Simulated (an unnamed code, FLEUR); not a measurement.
An unnamed-code input for a self-consistent single point of SrZn2Ge2 (I4/mmm, 5 atoms in the cell) (DFT, LDA (PW92), plane waves, PAW files made with PBE):

Unnamed-code input:
```yaml
# Sr(ZnGe)2
crystal:
  lattice:
    - [-2.151904, 2.151904, 5.159350]
    - [2.151904, -2.151904, 5.159350]
    - [2.151904, 2.151904, -5.159350]
  atoms:
    - { symbol: Sr, position: [0.000000, 0.000000, 0.000000] }
    - { symbol: Zn, position: [0.250000, 0.750000, 0.500000] }
    - { symbol: Zn, position: [0.750000, 0.250000, 0.500000] }
    - { symbol: Ge, position: [0.620410, 0.620410, 0.000000] }
    - { symbol: Ge, position: [0.379590, 0.379590, 0.000000] }
kpoints:
  mp_grid: { grid: [6, 6, 6] }
hamiltonian:
  xc: lda
  pseudopotentials: { paw: { folder: ./paw }, kind: paw }
scf:
  occupations: { method: fermi_dirac, width: 0.1 }
output:
  forces: true
  eigenvalues: true
  stress: true
```

### Question
Write the same calculation as an input for FLEUR.

### Answer
One input that does it, except for the stress, which this FLEUR run does not give (others would too):

Input of the input generator:

```
Sr(ZnGe)2
&input film=f /
-4.0665092065 4.0665092065 9.7497584811
4.0665092065 -4.0665092065 9.7497584811
4.0665092065 4.0665092065 -9.7497584811
1.0
1.0 1.0 1.0

5
38 0.0000000000 0.0000000000 0.0000000000
30 0.2500000000 0.7500000000 0.5000000000
30 0.7500000000 0.2500000000 0.5000000000
32 0.6204100000 0.6204100000 0.0000000000
32 0.3795900000 0.3795900000 0.0000000000

&comp jspins=1 /
&exco xctyp='pz' /
&kpt div1=6 div2=6 div3=6 gamma=t /
&end /
```

```xml
<?xml version="1.0" encoding="UTF-8" standalone="no"?>
<fleurInput fleurInputVersion="0.39">
   <comment>
      Sr(ZnGe)2                                                                                           
   </comment>
   <calculationSetup>
      <cutoffs Kmax="3.8" Gmax="11.4" GmaxXC="11.4" numbands="0"/>
      <scfLoop itmax="60" minDistance="0.00001" maxIterBroyd="15" imix="Anderson" alpha="0.05" precondParam="0.0" spinf="2.0"/>
      <coreElectrons ctail="T" frcor="F" kcrel="0" coretail_lmax="0"/>
      <xcFunctional name="pz" relativisticCorrections="F"/>
      <magnetism jspins="1"/>
      <soc l_soc="F" theta="0.0" phi="0.0" spav="F"/>
      <expertModes spex="0" secvar="F"/>
      <geometryOptimization l_f="T" forcealpha="1.0" forcemix="BFGS" epsdisp="0.00001" epsforce="0.00001"/>
      <ldaU l_linMix="F" mixParam="0.05" spinf="1.0"/>
   </calculationSetup>
   <cell>
      <bzIntegration valenceElectrons="62.0" mode="hist" fermiSmearingEnergy="0.00367493">
         <kPointListSelection listName="default-1"/>
         <!-- k-points included here -->
         <xi:include xmlns:xi="http://www.w3.org/2001/XInclude" href="kpts.xml"> </xi:include>
      </bzIntegration>
      <!-- symmetry operations included here -->
      <xi:include xmlns:xi="http://www.w3.org/2001/XInclude" href="sym.xml"> </xi:include>
      <bulkLattice scale="1.0">
         <bravaisMatrix>
            <row-1>   -4.0665092065000001     4.0665092065000001     9.7497584811000007</row-1>
            <row-2>    4.0665092065000001    -4.0665092065000001     9.7497584811000007</row-2>
            <row-3>    4.0665092065000001     4.0665092065000001    -9.7497584811000007</row-3>
         </bravaisMatrix>
      </bulkLattice>
   </cell>
   <atomSpecies>
      <species name="Strontium (Sr)" element="Sr" atomicNumber="38">
         <mtSphere radius="2.68" gridPoints="925" logIncrement="0.014"/>
         <atomicCutoffs lmax="10" lnonsphr="8"/>
         <electronConfig flipSpins="F">
            <coreConfig>(1s1/2) (2s1/2) (2p1/2) (2p3/2) (3s1/2) (3p1/2) (3p3/2) (3d3/2) (3d5/2)</coreConfig>
            <valenceConfig>(4s1/2) (4p1/2) (4p3/2) (5s1/2)</valenceConfig>
         </electronConfig>
         <energyParameters s="5" p="5" d="4" f="4"/>
         <lo type="SCLO" l="0" n="4" eDeriv="0"/>
         <lo type="SCLO" l="1" n="4" eDeriv="0"/>
      </species>
      <species name="Zinc (Zn)" element="Zn" atomicNumber="30">
         <mtSphere radius="2.28" gridPoints="787" logIncrement="0.016"/>
         <atomicCutoffs lmax="8" lnonsphr="6"/>
         <electronConfig flipSpins="F">
            <coreConfig>(1s1/2) (2s1/2) (2p1/2) (2p3/2) (3s1/2) (3p1/2) (3p3/2)</coreConfig>
            <valenceConfig>(4s1/2) (3d3/2) (3d5/2)</valenceConfig>
         </electronConfig>
         <energyParameters s="4" p="4" d="3" f="4"/>
         <lo type="HELO" l="2" n="4" eDeriv="0"/>
      </species>
      <species name="Germanium (Ge)" element="Ge" atomicNumber="32">
         <mtSphere radius="2.19" gridPoints="757" logIncrement="0.016"/>
         <atomicCutoffs lmax="8" lnonsphr="6"/>
         <electronConfig flipSpins="F">
            <coreConfig>(1s1/2) (2s1/2) (2p1/2) (2p3/2) (3s1/2) (3p1/2) (3p3/2)</coreConfig>
            <valenceConfig>(4s1/2) (3d3/2) (3d5/2) (4p1/2) (4p3/2)</valenceConfig>
            <stateOccupation state="(4p1/2)" spinUp="0.3333333333333" spinDown="0.3333333333333"/>
            <stateOccupation state="(4p3/2)" spinUp="0.6666666666667" spinDown="0.6666666666667"/>
         </electronConfig>
         <energyParameters s="4" p="4" d="3" f="4"/>
         <lo type="HELO" l="2" n="4" eDeriv="0"/>
      </species>
   </atomSpecies>
   <atomGroups>
      <atomGroup species="Strontium (Sr)">
         <relPos label="                   1">.0000000000 .0000000000 .0000000000</relPos>
         <force calculate="T" relaxXYZ="TTT"/>
      </atomGroup>
      <atomGroup species="Zinc (Zn)">
         <relPos label="                   2">1.000/4.000 -1.000/4.000 1.000/2.000</relPos>
         <relPos label="                   3">-1.000/4.000 1.000/4.000 1.000/2.000</relPos>
         <force calculate="T" relaxXYZ="TTT"/>
      </atomGroup>
      <atomGroup species="Germanium (Ge)">
         <relPos label="                   4">-.3795900000 -.3795900000 .0000000000</relPos>
         <relPos label="                   5">.3795900000 .3795900000 .0000000000</relPos>
         <force calculate="T" relaxXYZ="TTT"/>
      </atomGroup>
   </atomGroups>
   <output dos="F" band="F" slice="F">
      <checks vchk="F" cdinf="F"/>
      <bandDOS minEnergy="-.5*Htr" maxEnergy="0.5*Htr" sigma="0.015" storeEVData="T"/>
      <vacuumDOS vacdos="F" integ="F" star="F" nstars="0" locx1="0.0" locy1="0.0" locx2="0.0" locy2="0.0" nstm="0" tworkf="0.0"/>
      <unfoldingBand unfoldBand="F" supercellX="1" supercellY="1" supercellZ="1"/>
      <plotting iplot="0" polar="F">
         <plot TwoD="T" vec1="  1.0  0.0  0.0" vec2="  0.0  1.0  0.0" vec3="  0.0  0.0  1.0" zero="  0.0  0.0  0.0" file="plot"/>
      </plotting>
      <chargeDensitySlicing numkpt="0" minEigenval="0.0" maxEigenval="0.0" nnne="0" pallst="F"/>
      <specialOutput eonly="F"/>
      <magneticCircularDichroism mcd="F" energyLo="-10.0" energyUp="0.0"/>
   </output>
  <!-- We include the file relax.xml here to enable relaxations (see documentation) -->
  <xi:include xmlns:xi="http://www.w3.org/2001/XInclude" href="relax.xml"> <xi:fallback/> </xi:include>
</fleurInput>
```

Basis settings and potentials, where a program has them, do not carry over. This input uses DFT, LDA (Perdew-Zunger), all-electron FLAPW (FLEUR), scalar-relativistic valence. LDA parametrisations can differ slightly between programs.

The starting cell comes from a database of computed structures (which also holds hypothetical and non-ambient phases and stackings), without a prior relaxation at this level. Its lattice was rescaled by a random factor within 2.5 % of one.
